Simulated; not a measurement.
Start from CrCuO$_{2}$ (space group R-3m, No. 166; a = 3.0127 Å, c = 17.1117 Å (hexagonal axes); ferromagnetic).

Structures relaxed with PBE, PAW, 420 eV (spin-orbit coupling left out).

Base:

Simulated powder pattern, Cu Kα1, λ = 1.54056 Å (kinematic, ideal powder, no thermal factors, no anomalous dispersion; the 8 strongest lines at most, above 2 %, up to 2θ = 90°):

```csv
2θ (°),I/Imax (%),hkl
31.34,31,(006)
34.75,11,(101)
35.96,100,(012)
40.46,37,(104)
55.51,31,(018)
61.51,25,(110)
65.14,19,(1 0 10)
70.66,16,(116)
```

After one change:

Simulated powder pattern, Cu Kα1, λ = 1.54056 Å (kinematic, ideal powder, no thermal factors, no anomalous dispersion; the 8 strongest lines at most, above 2 %, up to 2θ = 90°):

| 2θ (°) | I/Imax (%) |
|---|---|
| 31.40 | 31 |
| 35.06 | 11 |
| 36.26 | 100 |
| 40.75 | 37 |
| 55.78 | 31 |
| 62.10 | 25 |
| 65.43 | 19 |
| 71.25 | 16 |

### Question
Which of these changes matches the shifts?
A) pressure −1 GPa
B) pressure 1.5 GPa
C) pressure −2 GPa
D) pressure 3 GPa

### Answer
D, pressure 3 GPa. Its volume per atom is 11.00 Å³ against 11.21 Å³, and its space group is R-3m (No. 166).

Load acts through the strain it causes; cell and atoms are relaxed under it. Stability against distortions was not tested. No Hubbard U is applied and the magnetic state is the run's own (CrCuO2 ferromagnetic); other magnetic orders, which need larger cells, were not tried and can change the gap.
